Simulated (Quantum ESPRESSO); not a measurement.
Troubleshooting Quantum ESPRESSO: a failed run on AlN (P6_3mc, 12 atoms in the cell). The aim is a self-consistent single point with DFT, PBE, plane waves, GBRV 1.5 ultrasoft (PBE) pseudopotentials.

Cell that was meant: a = 3.0730 Å, b = 3.0730 Å, c = 15.0789 Å, α = 90.00°, β = 90.00°, γ = 120.00°.

Part of the input:

```fortran
/
&electrons
  conv_thr = 1.0d-9,
  electron_maxstep = 2,
  mixing_beta = 0.4,
/
ATOMIC_SPECIES
```

Output (repeated stretches shortened):

```
     Self-consistent Calculation

     iteration #  1     ecut=    40.00 Ry     beta= 0.40

     total energy              =    -161.50125021 Ry
     estimated scf accuracy    <       3.66027539 Ry

     iteration #  2     ecut=    40.00 Ry     beta= 0.40

     total energy              =    -162.27937943 Ry
     estimated scf accuracy    <       0.09094490 Ry
     End of self-consistent calculation

     convergence NOT achieved after   2 iterations: stopping

   JOB DONE.
```

**Question.** What is wrong, and how is it fixed?

**Answer.** The fault is an iteration limit that is too low. The loop is cut before its threshold is met, so whatever is printed at the end is not self-consistent. To fix it, raise the limit, or leave it to the default. The run ended unconverged after 2 iterations.

An input that runs soundly differs in these lines (not the only fix; some lines may just follow from the change or write a value another way):
```diff
-  electron_maxstep = 2,
```

With that input, the run converged in 12 iterations: free energy E − TS -2207.9630 eV; top of the valence band (on the code's own zero) 7.13 eV; gap on the k-point mesh 3.84 eV; pressure 8.25 GPa; largest force (vector length) 0.174 eV/Å (DFT, PBE, plane waves, GBRV 1.5 ultrasoft (PBE) pseudopotentials).

On the sound input: the starting cell was generated: these elements placed on a structure prototype, without a prior relaxation; it need not be a known phase or ordering of this composition. Its lattice was rescaled by a random factor within 2.5 % of one. With a pressure of about 8 GPa the cell is away from its equilibrium volume at this level.
